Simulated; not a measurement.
Computed with r2SCAN/PAW, no spin-orbit coupling.

One of the cells below gave these results:

- Pressure (mean of the normal stresses) = 0.00 GPa
- Band gap = 0.99 eV
- Gap character = direct at Γ
- Electron mass (principal values) = 0.073 mₑ (at Γ)

Cell A:

```xyz
2
Lattice="0.0000 2.9387 2.9387 2.9535 -0.0148 2.9535 2.9535 2.9535 -0.0148" Properties=species:S:1:pos:R:3 pbc="T T T"
P      4.4254     4.4081     4.4081
In     0.0049     0.0000     0.0000
```

Cell B:

```xyz
2
Lattice="4.1059 0.0000 0.0000 2.0529 3.5558 0.0000 2.0529 -1.1853 3.4448" Properties=species:S:1:pos:R:3 pbc="T T T"
P      4.1059     2.3705     0.8771
In     0.0000     0.0000    -0.0159
```

Cell C:

```xyz
2
Lattice="-0.0470 2.9535 2.9535 2.9535 -0.0470 2.9535 2.9065 2.9065 0.0000" Properties=species:S:1:pos:R:3 pbc="T T T"
P      4.3598     4.3598     4.4147
In     0.0000     0.0000     0.0155
```

Problem. Which cell is it?

Solution. Cell A, which is InP after the change tensor shear ε_yz = −0.50 %. The others: cell B has pressure 1.74 GPa and band gap 1.08 eV; cell C has pressure 0.01 GPa and band gap 0.90 eV.

The change is an imposed strain. Masses are band curvatures over ±0.01 Å⁻¹ around the edge. One number stands for values within 4 % of each other. Relaxations started from symmetric cells, and stability against distortions was not tested. k-point labels follow each cell's own Brillouin zone.
